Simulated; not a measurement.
## F on the unreconstructed (001) (indexed on the two-atom tetragonal cell) surface of TiAl (top plane Al), one in a 2x2 cell, started at the site 'top Al'

These are r2SCAN, at the PBE geometry (plane waves to 500 eV, PAW) values and carry that method's errors.

Slab: 21 atoms, 8.0 Å thick at the start under the adsorbate (thin: gaps and levels are the slab's own); k 5x5x1, smearing 0.1 eV, dipole-corrected; single point; on the structure that PBE left, where symmetry kept F exactly over the Al atom (so this need not be a stable site); no spin, no spin-orbit, no U, no dispersion correction.

```json
{
  "adsorption energy against ½ F2(g) at the same level": "-4.72 eV",
  "work_function_of_the_top_face": "5.13 eV",
  "change_of_the_work_function": "0.98 eV",
  "shift_of_the_top_vacuum_level_relative_to_the_bottom_one_against_the_same_slab_when_clean": "1.05 eV",
  "height_of_the_binding_atom_over_the_top_host_atoms": "1.840 Å",
  "nearest_host_atoms_of_the_binding_atom": "Al at 1.71 Å, Al at 3.40 Å, Al at 3.40 Å",
  "host_atoms_bonded_to_the_adsorbate_at_the_end": "Al",
  "cost": "roughly 60 core-seconds"
}
```

Negative values mean binding.
